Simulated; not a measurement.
**Hypothetical CsCl type BaO, element substitutions**

Start from BaO in the CsCl type structure (space group Pm-3m, No. 221; a = 3.2756 Å; a hypothetical phase, not in the database extracts checked).

Each row replaces one element on all its sites; cell and atoms are relaxed.

Calculations: PBEsol, without spin-orbit coupling.

| case | band gap | shortest interatomic distance |
|---|---|---|
| base | 1.75 eV | 2.837 Å |
| Ba → La | zero | 2.692 Å |
| O → C | zero | [?] |
| Ba → Sr | [?] | 2.667 Å |
| O → S | [?] | [?] |

**Question.** Complete the table.

**Answer.** 
- O → C, shortest interatomic distance: 2.997 Å
- Ba → Sr, band gap: 2.71 eV
- O → S, band gap: 1.38 eV
- O → S, shortest interatomic distance: 3.264 Å

Stability against distortions was not tested. As relaxed here, LaO and BaC are hypothetical phases, not in the database extracts checked. BaS is known in the CsCl type under high pressure; at ambient pressure it has the rocksalt structure. For SrO in this form, whether it has been made was not checked. The final runs are not spin-polarised. An odd electron count without spin: LaO. This is not the structure that SrO has at room temperature and ambient pressure.
